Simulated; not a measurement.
## F on the 1x1 (111) surface of fcc Al, one in a 2x1 cell, started at the site 'hollow Al-Al-Al over Al at depth 2.3 Å'

These are PBE (plane waves to 420 eV, PAW) values and carry that method's errors.

Slab: 9 atoms, 7.0 Å thick at the start under the adsorbate (thin: gaps and levels are the slab's own); k 6x12x1, smearing 0.1 eV, dipole-corrected; 4 atoms held, the rest relaxed; start symmetry kept, larger cells not searched; no spin, no spin-orbit, no U, no dispersion correction. At the end it is bonded to 2 Al. In PBE it is, or lies within 0.03 eV of, the lowest of the starts that converged.

The adsorption energy against ½ F2(g) comes out as -3.99 eV, the work function of the top face is 4.58 eV and the change of the work function is 0.55 eV. The change of the step from the bottom to the top vacuum level, against the clean slab is 0.64 eV and the energy released by relaxation comes out as 1.49 eV. The height of the binding atom over the mean of the host atoms within 0.3 Å of the top one is 1.279 Å and the nearest host atoms of the binding atom is Al at 1.92 Å, Al at 3.10 Å, Al at 3.98 Å. The largest move of a host atom is 0.43 Å and the note comes out as the adsorbate left its starting site by 0.7 Å. The cost is roughly 90 core-seconds.

A negative adsorption energy means that the adsorbate is more stable on the surface than in its reference.
